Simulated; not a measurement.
Output of an unnamed-code run (abridged):

```
WARN output.stress: scf.convergence.dr2_threshold = 1e-7 eV (the SCF's general default) is looser than the 4e-10 eV advised for a printed stress (1e-10 eV for …
WARN output.stress: scf.exx.energy_threshold = 1e-6 eV is looser than the 4e-8 eV advised for a stress under a hybrid functional (1e-8 eV for each atom of the …
WARN dft: RAYON_NUM_THREADS=1 ignored (pool sized by the plan → 1); use --threads N
Pseudopotentials: kind: paw
Pseudopotential: Sn, paw, valence charge 14
Pseudopotential: S, paw, valence charge 6
Crystal: 4 atoms, lattice volume = 95.897 Å³
Basis set: ecut = 420 eV, 1889 PW (Γ), exchange–correlation on 90×90×60 points (8 copies of the dense FFT grid, shifted against one another)
Bands: 24, of which v1, the nominal top of the filled ones, is band 20 counted from 1 (19 counted from 0)
Symmetry: 8 space group operations
Space group: Cmcm (ITA 63), of the structure as read, at distance tolerance 4.6e-5 Å
k-points: 18 of 100
PAW frozen core: Sn, regenerated for the run's functional, and the local potential with it
PAW frozen core: S, regenerated for the run's functional, and the local potential with it
Initial density: superposition of atomic densities (neutral atoms: chi_scale 0, normalization atom), corrected by the library's trained network
Initial wavefunctions: pseudopotential atomic-orbital guess
Eigensolver: davidson
Functional: x = pbe(κ = 0.804, μ = 0.2195149727645171), c = pbe(β = 0.06672455060314922), warm-up for x = 0.75 pbe(κ = 0.804, μ = 0.2195149727645171) + 0.25 exact, c = pbe(β = 0.06672455060314922)
   [... inner SCF lines left out ...]
SCF 1 stopped early in 4 iterations: F = -13854.247432 eV  dr2 = 3.19e-5
Functional: x = 0.75 pbe(κ = 0.804, μ = 0.2195149727645171) + 0.25 exact, c = pbe(β = 0.06672455060314922)
Exchange kernel: α = 0.2500, full range, Wigner–Seitz truncation, v(0) = 15047.8935 eV·Å³, q-mesh 5×5×4, nearest image of the exchange supercell L = 16.21 Å, …
SCF 2 stopped early in 7 iterations: F = -13862.273460 eV  dr2 = 5.58e-6
hybrid outer 1: dexx = +2.107e-2 eV, tail = 1.36e-4 eV
Exchange kernel: α = 0.2500, full range, Wigner–Seitz truncation, v(0) = 15047.8935 eV·Å³, q-mesh 5×5×4, nearest image of the exchange supercell L = 16.21 Å, …
SCF 3 converged in 6 iterations: F = -13862.272748 eV  dr2 = 3.22e-10
hybrid outer 2: dexx = +4.637e-6 eV, tail = 9.78e-8 eV, Δε = 3.54e-3 eV (about 1.36e-4 eV left of the loop's levels), ΔF = 1.80e-2 eV/Å (tail 3.07e-3)
Exchange kernel: α = 0.2500, full range, Wigner–Seitz truncation, v(0) = 15047.8935 eV·Å³, q-mesh 5×5×4, nearest image of the exchange supercell L = 16.21 Å, …
SCF 4 converged in 2 iterations: F = -13862.272747 eV  dr2 = 9.11e-10
hybrid outer 3: dexx = +4.102e-9 eV, tail = 1.98e-9 eV, Δε = 2.69e-5 eV (about 4.39e-6 eV left of the loop's levels), ΔF = 4.52e-4 eV/Å (tail 4.38e-4)
hybrid SCF converged: 3 outer / 15 inner (+4 warm-up), last move |dexx| = 4.10e-9 eV, tail = 1.98e-9 eV
Stability not checked (fock_operator)
Free energy (F): -13862.272747 eV
Frozen-core exchange: fock
Harris-Foulkes:  -13862.272747 eV  (|F-HF|=5.28e-11)
Internal energy: -13862.272747 eV  (E = F + TS)
E sigma→0 (E₀):  -13862.272747 eV
Fermi energy:    8.655605 eV
--- Per-component energies (eV) ---
  E_band       = -281.845115
  E_kinetic    = 583.456933
  E_local      = -2156.539217  (includes V_loc(G=0)·N_el)
  E_nonlocal   = -10.589791
  E_hartree    = 1233.390130
  E_xc         = -736.312428
  E_vxc        = -284.896792  (∫ρ·V_xc dr)
  E_exx        = -111.414286  (= α·E_x^exact, valence–valence)
  E_paw        = -9589.905251  (= ΣΔE_a)
  E_vpaw       = -657.228224  (= ΣTr[D̂ρ^β])
  E_aug_tail   = 0.000002  (compensation charges beyond the density's cutoff)
  E_ewald      = -3074.728508
  E_core_change = 0.369669  (= ΣΔE_core)
  E_smearing   = -0.000000  (= −TS)
  E_closure    = -0.000000  (closes the sum)
  Σ components = -13862.272747   (vs F -13862.272747, Δ=1.82e-12)
--- Forces (eV/Å), atoms counted from 1 ---
  atom   1  Sn    -0.00000000    -0.18789636     0.00000000
  atom   2  Sn     0.00000000     0.18789636    -0.00000000
  atom   3  S      0.00000000     0.05337012    -0.00000000
  atom   4  S     -0.00000000    -0.05337012     0.00000000
  max |Σ_I F_I| component: 0.00e0 eV/Å
--- Stress (GPa, compression-positive) ---
        1.558811      -0.000000       0.000000
       -0.000000       1.113123      -0.000000
        0.000000      -0.000000       1.612108
  P = ⅓ Tr σ = 1.4280 GPa (14.280 kbar)
  The stress holds the Pulay correction. Without it, at fixed plane waves, as pw.x and ABINIT print it: P = 1.3896 GPa
--- Band table (eV; the first three rows and the last of 18) ---
  k-point 0: bands = ["-15.7613", "-15.7603", "-15.7565", "-15.7533", "-15.7213", "-15.6944", "-15.6942", "-15.6717", "-15.6710", "-15.6403", "-7.5408", "-5.8508", "0.2233", "1.0682", "2.2127", "3.0137", "4.8934", "5.1637", "6.7396", "7.2083", [...]
  k-point 1: bands = ["-15.7765", "-15.7755", "-15.7442", "-15.7437", "-15.7071", "-15.6930", "-15.6836", "-15.6741", "-15.6664", "-15.6551", "-6.8443", "-6.0514", "-0.1563", "0.3741", "2.8041", "3.0277", "4.3630", "4.9551", "5.6303", "6.6142", [...]
  k-point 2: bands = ["-15.7723", "-15.7679", "-15.7482", "-15.7443", "-15.7065", "-15.7002", "-15.6850", "-15.6788", "-15.6699", "-15.6435", "-6.8756", "-6.1113", "-0.6405", "-0.1263", "3.2039", "3.7157", "4.9271", "5.4871", "6.6836", "7.3536", [...]
  k-point 17: bands = ["-15.7664", "-15.7615", "-15.7562", "-15.7474", "-15.7159", "-15.7101", "-15.6750", "-15.6625", "-15.6617", "-15.6582", "-6.9215", "-6.2145", "-1.1762", "-0.2160", "4.5848", "4.9526", "4.9986", "5.5858", "6.5719", "7.7647", [...]
```

The structure:

```
CELL_PARAMETERS angstrom
      2.02579    -5.84209     0.00000
      2.02579     5.84209     0.00000
      0.00000     0.00000     4.05146
ATOMIC_POSITIONS crystal
  Sn 0.87178 0.12822 0.75000
  Sn 0.12822 0.87178 0.25000
  S  0.65387 0.34613 0.75000
  S  0.34613 0.65387 0.25000
```

Q: Write an input that gives this output.

A: Other spellings and defaults could give the same log, and not every line can be read from it. The input that was run (DFT, PBE0, plane waves, default PAW files made with PBE):

Unnamed-code input:
```yaml
# SnS
crystal:
  lattice:
    - [2.025790, -5.842088, 0.000000]
    - [2.025790, 5.842088, 0.000000]
    - [0.000000, 0.000000, 4.051462]
  atoms:
    - { symbol: Sn, position: [0.871780, 0.128220, 0.750000] }
    - { symbol: Sn, position: [0.128220, 0.871780, 0.250000] }
    - { symbol: S, position: [0.653870, 0.346130, 0.750000] }
    - { symbol: S, position: [0.346130, 0.653870, 0.250000] }
basis:
  ecutwfc: 420.0
kpoints:
  mp_grid:
    grid: [5, 5, 4]
    shift: [0.5, 0.5, 0.5]
hamiltonian:
  xc: pbe0
  pseudopotentials:
    kind: paw
scf:
  occupations:
    method: gaussian
    width: 0.01
output:
  forces: true
  eigenvalues: true
  stress: true
```

The starting cell comes from a database of computed structures (which also holds hypothetical and non-ambient phases and stackings), without a prior relaxation at this level. Its lattice was rescaled by a random factor within 2.5 % of one. The unnamed code's pressure includes its estimate of the finite-basis (Pulay) stress. Another mesh or the band path of this cell gives a smaller gap, so this value is not converged in the mesh.

The unnamed code is a quantum-chemistry and plane-wave program.
